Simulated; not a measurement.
**Response to strain in Rh**

Start from Rh in the fcc (Cu type) structure (space group Fm-3m, No. 225; a = 3.832 Å; relaxed with 0.1 eV smearing). Axes: x, y, z lie along the cube axes.

Strains are applied to the cell and any free atomic positions relax; under biaxial strain the out-of-plane vector relaxes too.

Calculations: PBE, no spin-orbit coupling.

```json
[
 {"biaxial strain, plane normal [001], relaxed out of plane (%)": "-3", "out-of-plane strain (%)": "2.74"},
 {"biaxial strain, plane normal [001], relaxed out of plane (%)": "-2.5", "out-of-plane strain (%)": "2.27"},
 {"biaxial strain, plane normal [001], relaxed out of plane (%)": "-2", "out-of-plane strain (%)": "?"},
 {"biaxial strain, plane normal [001], relaxed out of plane (%)": "-1.5", "out-of-plane strain (%)": "1.34"},
 {"biaxial strain, plane normal [001], relaxed out of plane (%)": "-1", "out-of-plane strain (%)": "0.89"},
 {"biaxial strain, plane normal [001], relaxed out of plane (%)": "-0.5", "out-of-plane strain (%)": "0.44"},
 {"biaxial strain, plane normal [001], relaxed out of plane (%)": "0", "out-of-plane strain (%)": "0.00"}
]
```

### Question
Fit ε⊥ = −νε + γε² (strains in %) to the rows shown and predict the withheld row.

### Answer
Least squares on the printed values gives ν = 0.88 (the biaxial Poisson response) and γ = 0.013 (largest residual 0.00 %); this predicts 1.80 %, and the run gives 1.80 %, in agreement.

Whether these cells are dynamically stable was not tested. The final runs are not spin-polarised.
